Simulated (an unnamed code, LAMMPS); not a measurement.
Crystalline Al, 864 atoms, one frame of classical dynamics at 850 K, cell scaled from the potential's lattice parameter to the PBE one and held. Cell 24.25 × 24.25 × 24.25 Å, Al864, 864 atoms. Prepared with Mendelev's EAM (Al_mm.eam.fs) in LAMMPS: 30 ps at 850 K at fixed volume, last frame. 

Basis: localised support functions (accuracy medium) on a full density matrix. k-points: zone centre alone; occupations: Fermi-Dirac, 0.10 eV; spin polarisation not allowed. No spin-orbit coupling.

Predict the energy and bonding from PBE, support functions at accuracy medium on the grid of 420 eV (unnamed code).


energy of this one frame (with the electrons' smearing term) over the static perfect crystal, per atom: 0.131 eV/atom
coordination (neighbours within 3.089 Å): 0.1 % 6-fold, 1.6 % 7-fold, 4.1 % 8-fold, 15.2 % 9-fold, 29.6 % 10-fold, 34.1 % 11-fold, 15.3 % 12-fold
Al-Al bonds, mean ± spread: 2.823 ± 0.150 Å
pressure (static part): 4.25 GPa
